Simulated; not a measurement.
The reference is an 8-atom supercell of Nb in the bcc (W type) structure (space group Im-3m, No. 229) at its relaxed geometry.

```
Nb
1.0
   -3.30957     3.30957     3.30957
    3.30957    -3.30957     3.30957
    3.30957     3.30957    -3.30957
Nb
8
Direct
  0.00000   0.00000   0.00000
  0.00000   0.00000   0.50000
  0.00000   0.50000   0.00000
  0.00000   0.50000   0.50000
  0.50000   0.00000   0.00000
  0.50000   0.00000   0.50000
  0.50000   0.50000   0.00000
  0.50000   0.50000   0.50000
```

All numbers come from plane-wave PAW DFT at the PBE level (unnamed code 420 eV), no SOC, earlier PAW set.

Before the change:

Pressure: 0.4 GPa

Now apply this change: a neutral Nb interstitial (started 1.65 Å from the nearest host atom), atoms relaxed at fixed cell, starting from a slightly rattled geometry.

Task: How does this affect the final site of the added atom?

Result: The final site of the added atom is 14 Nb at 2.16–3.70 Å.

Task: Predict the new largest displacement of a host atom from its site in the perfect cell.

Result: The largest displacement of a host atom from its site in the perfect cell comes out as 0.50 Å.

Task: Predict the new pressure.

Result: The pressure grows by 43.16 GPa, from 0.4 GPa to 43.5 GPa.

In so small a cell the defect repeats every few ångströms: this is an ordered compound, not a dilute defect. All final runs are without spin polarisation. The defect cell is not spin-polarised.
